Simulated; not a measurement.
Cost and result by functional for the ionisation potential of the (111) surface of tetragonal HfO2 (a metastable polymorph) in its 1x1 cell (cut with top plane Hf, bottom plane Hf), relaxed from an ideal cut (the real face may reconstruct), outermost plane spacing 0.44 Å in the ideal cut (one of several cuts of this face), with 1 Hf a cell over the bulk's ratio (in the relaxation 4 Hf–O bonds broke), in the program (plane waves, PAW). The ionisation potential here runs from the bulk's valence band edge to the vacuum level; the extra Hf leaves electrons in states above that edge, which would leave the slab more easily. Single points on the PBE structure, on one kind of machine; costs are rough ratios of the slab run's core time (references not counted) to the cheapest single point. r2SCAN's cost holds its higher cutoff (500 against 420 eV). Differences are taken against r2SCAN for comparison alone: no measured value is at hand, so the table doesn't rank accuracy.

Model: 31-atom slab, Hf11O20, 11.5 Å thick at the start, 6x5x1 mesh, Fermi-Dirac 0.025 eV, dipole correction, all atoms relaxed; no symmetry held; no spin, no spin-orbit, no U. These notes are the PBE run's.

```csv
functional,relative cost,ionisation potential (eV),less r2SCAN (eV)
LDA,1,7.30,-0.01
RPBE,1,6.82,-0.49
PBEsol,1,7.00,-0.32
r2SCAN,2,7.31,0.00
PBE (the relaxed run's value),–,6.97,-0.35
```

The values span 0.49 eV, while the single points' costs differ by a factor of roughly 2. Differences are of unrounded values.

The program is a first-principles code.
